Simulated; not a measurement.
The reference is a 16-atom supercell of ZnS in the wurtzite structure (space group P6_3mc, No. 186; a = 3.845 Å, c = 6.306 Å) at its relaxed geometry.

Computed with PBE/PAW, no spin-orbit coupling, earlier PAW set.

Before the change:

* **Pressure**: 0.0 GPa

One thing is altered: a neutral H interstitial (started 2.46 Å from the nearest host atom), atoms relaxed at fixed cell, starting from a slightly rattled geometry.

Estimate the effect on the final site of the added atom and pressure.

The final site of the added atom amounts to 1 Zn at 1.89 Å; the pressure goes from zero to 0.5 GPa.

The relaxation follows one starting site, so the H may have settled in a local minimum. The cell is small, so the values are those of an ordered compound at a high defect concentration; dilute-limit values will differ. The defect cell is spin-polarised and ends with 1.0 μB.
